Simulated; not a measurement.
In(P,As,Sb) alloys, zinc blende start, 32-atom cells

Cells and atoms relaxed. Order is of the mixed sites (0 random, negative unlike neighbours favoured); cells of high symmetry are ordered arrangements. Sheared cells and those that changed their type are left out. Enthalpies are against end members in the zinc blende type.

Method: PBE (plane waves to 420 eV, PAW). Scalar-relativistic, without spin–orbit coupling; with elements this heavy it can move edges by tenths of an eV. PBE wrongly closes the gaps of zinc blende InAs and InSb, putting the s-like conduction state below the top of the valence band at Γ. The small gaps below, read on a 3×3×3 k-mesh, are therefore no guide to the alloys' real gaps: where the bands are inverted, they only show how the lower symmetry of the cell splits levels that are degenerate in the pure compounds.

```
site fractions                   space group  order in the first shell  volume (Å³/atom)  mixing enthalpy (meV a site of the first mixed sublattice)  PBE gap (eV)
-------------------------------  -----------  ------------------------  ----------------  ----------------------------------------------------------  ------------
(1) P 0.188, As 0.438, Sb 0.375           P1                     -0.09             31.37                                                          47          0.04
(2) P 0.188, As 0.438, Sb 0.375           P1                     -0.09             31.42                                                          48          0.05
(3) P 0.250, As 0.625, Sb 0.125           P1                     -0.08             29.56                                                          23          0.04
(4) P 0.312, As 0.312, Sb 0.375           P1                     -0.08             30.97                                                          55          0.05
(5) P 0.312, As 0.312, Sb 0.375           P1                     -0.02             30.95                                                          48          0.07
(6) P 0.312, As 0.312, Sb 0.375         I222                     -0.25             31.01                                                          67          0.04
(7) P 0.312, As 0.312, Sb 0.375           P1                     -0.04             30.96                                                          50          0.03
```
